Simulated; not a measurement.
# Pressure series in BaTe

Base system: BaTe in the rock salt structure (space group Fm-3m, No. 225; a = 7.065 Å).

Cell and atoms are relaxed at each pressure.

Level of theory: PBE, PAW, 420 eV (without spin-orbit coupling).

| change | density | electron mass | band gap |
|---|---|---|---|
| base | 4.99 g/cm³ | 1.3 mₑ along k, 0.28 mₑ across (at X) | 1.66 eV |
| pressure −2 GPa | … | … | … |
| pressure −1 GPa | 4.81 g/cm³ | 1.3 mₑ along k, 0.29 mₑ across (at X) | 1.72 eV |
| pressure 0.3 GPa | 5.04 g/cm³ | 1.3 mₑ along k, 0.28 mₑ across (at X) | 1.64 eV |
| pressure 0.7 GPa | 5.11 g/cm³ | 1.3 mₑ along k, 0.28 mₑ across (at X) | 1.61 eV |
| pressure 1.5 GPa | 5.23 g/cm³ | 1.3 mₑ along k, 0.27 mₑ across (at X) | 1.56 eV |
| pressure 3 GPa | 5.44 g/cm³ | 1.3 mₑ along k, 0.26 mₑ across (at X) | 1.47 eV |
| pressure 5 GPa | 5.69 g/cm³ | 1.3 mₑ along k, 0.24 mₑ across (at X) | 1.36 eV |
| pressure 7.5 GPa | 5.96 g/cm³ | 1.3 mₑ along k, 0.23 mₑ across (at X) | 1.24 eV |
| pressure 10 GPa | 6.20 g/cm³ | 1.3 mₑ along k, 0.21 mₑ across (at X) | 1.12 eV |

Task: Complete the table.

Result: 
- pressure −2 GPa, density: 4.59 g/cm³
- pressure −2 GPa, electron mass: 1.4 mₑ along k, 0.31 mₑ across (at X)
- pressure −2 GPa, band gap: 1.79 eV

Spin-orbit coupling, missing from the scalar runs, can matter with Te. Load acts through the strain it causes; cell and atoms are relaxed under it. Masses are band curvatures over ±0.01 Å⁻¹ around the edge. Along k means along the line from Γ to the band edge. Stability against distortions was not tested. No other phases were tried under pressure.
